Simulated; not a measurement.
zinc blende HgTe, (001) cell, strained to InSb +1.0% (held in plane at the lattice of InSb strained by +1 %): strain +0.86 and +0.86 % in plane, -1.21 % along the normal after relaxing.

```xyz
4
Lattice="4.7434 0.0000 0.0000 0.0000 4.7434 0.0000 0.0000 0.0000 6.5703" Properties=species:S:1:pos:R:3 pbc="T T T"
Hg     0.0000     0.0000     0.0000
Te     2.3717     0.0000     1.6426
Hg     2.3717     2.3717     3.2851
Te     0.0000     2.3717     4.9277
```

Methods: PBE (plane waves to 420 eV, PAW); r2SCAN (plane waves to 500 eV, PAW); PBE with spin-orbit coupling (plane waves to 420 eV, PAW); HSE06 (plane waves to 420 eV, PAW); HSE06 with spin-orbit coupling (plane waves to 420 eV, PAW). Geometries and values that name no level are of the first. Values not marked SOC have no spin–orbit coupling. Its k-point mesh 7×7×5, Fermi–Dirac width 0.01 eV. HSE06 ran on meshes of its own (4×4×3); its edges and gaps are taken over the mesh and over extra points off it, mostly where PBE has its edges.

All levels ran on one geometry.

| level | mesh | gap (eV) | valence edge over the mean potential (eV) | conduction edge (eV) |
|---|---|---|---|---|
| PBE | 7×7×5 | under 0.05 | – | – |
| r2SCAN | 7×7×5 | under 0.05 | – | – |
| HSE06 | 4×4×3 | ? | – | – |
| PBE+SOC | 7×7×5 | under 0.05 | – | – |
| HSE06+SOC | 4×4×3 | ? | – | – |

Some entries are withheld; supply them.


- HSE06, gap (eV): under 0.05
- HSE06+SOC, gap (eV): 0.05
